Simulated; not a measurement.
# TeO₂ (P4₁2₁2, No. 92)

The numbers are results of PBE (plane waves, PAW), not measurements.

Settings: plane-wave cutoff 500 eV, scalar-relativistic PAW data made under PBE.

Cell (relaxed at this level):

```
CELL_PARAMETERS angstrom
      4.99745     0.00000     0.00000
      0.00000     4.99745     0.00000
      0.00000     0.00000     7.65456
ATOMIC_POSITIONS crystal
  Te 0.96540 0.96540 0.50000
  Te 0.53460 0.46540 0.75000
  Te 0.03460 0.03460 0.00000
  Te 0.46540 0.53460 0.25000
  O  0.74441 0.85411 0.31017
  O  0.64589 0.24441 0.56017
  O  0.25559 0.14589 0.81017
  O  0.35411 0.75559 0.06017
  O  0.24441 0.64589 0.43983
  O  0.14589 0.25559 0.18983
  O  0.75559 0.35411 0.93983
  O  0.85411 0.74441 0.68983
```

```json
{
 "volume_per_atom": "15.93 Å³/atom",
 "lattice_parameter_a": "4.997 Å",
 "lattice_parameter_c": "7.655 Å"
}
```

Note: the volume lies 9 % above that of the published cell.

Spin–orbit coupling is not included.

The computed numbers hold no vibrational or temperature effects.

Cost on a shared machine: around 13 core-minutes (rough).

The program is an electronic-structure code.
